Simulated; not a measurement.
Effect of tensor shear ε_yz = +1.10 % on GaSb

Start from GaSb in the zinc blende structure (space group F-43m, No. 216; a = 6.214 Å). Axes: x, y, z lie along the cube axes.

The change: a pure shear with ε_yz = ε_zy = 0.0110; the atoms relax in the strained cell.

The values are results of Kohn–Sham DFT with the PBE functional, run with PAW and 420 eV plane waves, no SOC, earlier PAW set, not measurements. Settings: 13×13×13 k-points, 0.05 eV Fermi–Dirac smearing.

- Volume per atom = 29.99 Å³ (base 29.99 Å³)
- Space group = Imm2 (No. 44) (base F-43m (No. 216))
- Shortest interatomic distance = 2.682 Å (base 2.691 Å)
- Energy relative to the base (free energy F) = +1.7 meV/atom
- Pressure (mean of the normal stresses, compression positive) = 0.0 GPa (base 0.0 GPa)
- Band gap = zero (base zero)
- Stress (xx, yy, zz, yz, xz, xy; compression positive) = (0.0, 0.0, 0.0, -0.8, 0.0, 0.0) GPa (rough)

Final structure:

```yaml
crystal:
  lattice:
    - [0.00000, 3.14122, 3.14122]
    - [3.10704, 0.03418, 3.10704]
    - [3.10704, 3.10704, 0.03418]
  atoms:
    - { symbol: Sb, position: [0.74850, 0.75150, 0.75150] }
    - { symbol: Ga, position: [0.00150, 0.99850, 0.99850] }
```

Cost of the whole job for the changed cell (relaxation, final SCF and bands): around 120 core-seconds (rough).

Without a gap, meshes like the base's 13×13×13 leave anisotropic stresses uncertain by several tenths of a GPa, and small strain energies with them. Spin-orbit coupling, missing from the scalar runs, can matter with Sb. Whether these cells are dynamically stable was not tested. All final runs are without spin polarisation. Gaps under 0.05 eV, about the width of the smearing, are given as zero. A zero or small gap of GaSb can be the functional's error rather than a property of the material.
